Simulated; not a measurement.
## BN: uniaxial strain ε_zz = −1.50 %

The reference is BN in the zinc blende structure (space group F-43m, No. 216; a = 3.6247 Å). Axes: x, y, z lie along the cube axes.

Modification: uniaxial strain ε_zz = −1.50 %, all other strain components held at zero; the atoms relax in the strained cell.

Calculations: unnamed code, PBE, PAW, cutoff 420 eV, no spin-orbit coupling. Settings: 16×16×16 k-points, 0.05 eV Fermi–Dirac smearing.

| quantity | base | changed | shift |
|---|---|---|---|
| volume per atom | 5.95 Å³ | 5.86 Å³ | -0.09 Å³ |
| space group | F-43m (No. 216) | I-4m2 (No. 119) | – |
| shortest interatomic distance | 2.966 bohr | 2.951 bohr | -0.015 bohr |
| energy relative to the base (free energy F) | 0 meV/atom | +3.3 meV/atom | +3.3 meV/atom |
| pressure (mean of the normal stresses, compression positive) | 0.00 GPa | 5.77 GPa | +5.77 GPa |
| band gap | 4.46 eV | 4.21 eV | -0.25 eV |
| gap character | – | indirect, Γ → M | – |
| electron mass | 0.91 mₑ along k, 0.30 mₑ across (at X) | 0.88 mₑ along k, 0.30 mₑ across (at X) | – |
| hole mass | – | 0.52 mₑ (at Γ) | – |
| valence-band top at Γ (three highest levels, from the VBM) | 0.00, 0.00, 0.00 eV | 0.00, -0.15, -0.15 eV | – |
| valley order (the lowest conduction-band minima on the path, energy above the VBM, named in the base's zone) | X along ⟨100⟩ 4.46 eV | X along [001] 4.21 eV; X along [100] 4.47 eV | – |
| stress (xx, yy, zz, yz, xz, xy; compression positive) | – | (2.72, 2.72, 11.87, 0.00, 0.00, 0.00) GPa | – |

Masses are band curvatures over ±0.01 Å⁻¹ around the edge. Along k means along the line from Γ to the band edge. Whether these cells are dynamically stable was not tested. Labels are those of the standard path for the cell's own space group.
